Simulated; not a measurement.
This concerns the formation energy of B2O3 (P-62c) from the elements. Reaction: 2 B (R-3m) + 3/2 O2 (gas) → B2O3 (P-62c). The sign is products less reactants. The value is per atom of the solid.

B2O3 (P-62c), 30 atoms in the cell; this is a structure built by hand that this text hasn't matched to a measured one, k-point mesh 6×5×5 on the run's own vectors.
```xyz
30
Lattice="0.0000 0.0000 6.6051 8.8150 0.0000 0.0000 -4.4075 7.6340 0.0000" Properties=species:S:1:pos:R:3 pbc="T T T"
O      7.1247     2.1606     1.6513
B      5.7629     2.3177     1.6513
O      5.2871     3.6148     1.6513
B      7.9293     1.0621     1.6513
O      3.0433     7.4006     1.6513
O      3.3815     5.0899     1.6513
B      3.9263     3.8320     1.6513
O      3.0409     2.7714     1.6513
B      3.9306     6.3360     1.6513
O     -3.5233     6.5692     1.6513
O      2.7163     0.3835     1.6513
B      3.5333     1.4843     1.6513
O      4.8944     1.2478     1.6513
B      1.3626     0.2360     1.6513
O      0.4800     1.2982     1.6513
O     -1.6912     7.2505     4.9538
B     -3.0449     7.3980     4.9538
O      0.8843     1.0648     4.9538
B     -0.8742     6.1497     4.9538
O     -1.3666     4.8626     4.9538
O     -1.0260     2.5441     4.9538
B     -0.4769     1.2981     4.9538
O      7.4508     0.2334     4.9538
B     -0.4812     3.8021     4.9538
O      0.8796     4.0192     4.9538
O      2.7172     5.4734     4.9538
B      3.5218     6.5720     4.9538
O      4.8875     6.3359     4.9538
B      1.3554     5.3163     4.9538
O      0.4869     6.3862     4.9538
```

B (R-3m), 12 atoms in the cell, k-point mesh 8×8×8 on the run's own vectors. Conventional cell: a = 4.8607 Å, b = 4.8607 Å, c = 12.4614 Å, α = 90.00°, β = 90.00°, γ = 120.00°.

An isolated O2 molecule (triplet) in a box of 11 × 11 × 13 Å.

All numbers come from an electronic-structure code, plane waves with PAW, its PAW set soft_1, cutoff 420 eV, 500 eV for r2SCAN. The structures are at rest with PBE+D3(BJ); other levels are single points on them. HSE06 runs on coarser k-point meshes, mended by the PBE difference between the two meshes. Neutral cells; Fermi-Dirac smearing of at most 0.05 eV in the solids, energies taken to zero width. The lattices are those relaxed with PBE+D3(BJ), so at other levels the solids can be strained, which adds to the spread. Larger cells are relaxed from a start prepared with the learned potential CHGNet, on a coarser mesh till forces fall under 0.03 eV/Å, which some starts already meet. A dispersion term (D3(BJ), or D4 for r2SCAN) was computed beside these levels and is taken off wherever the name lacks it. Space groups of crystals are read within 0.01 Å. Nuclei at rest; no vibrational terms. No structure search was made; lower ones may exist.

Question: Give the value at the level PBE+D3(BJ).

Answer: -2.36 eV/atom, for 2 B (R-3m) + 3/2 O2 (gas) → B2O3 (P-62c).

Question: What do the other levels give, and how wide is the spread?

Answer: 
```
Level      value (eV/atom)  less PBE+D3(BJ)
---------  ---------------  ---------------
PBE                  -2.38            -0.02
r2SCAN+D4            -2.51            -0.15
HSE06                -2.48            -0.12
```

The levels shown span 0.15 eV/atom, from r2SCAN+D4 (-2.51) to PBE+D3(BJ) (-2.36).
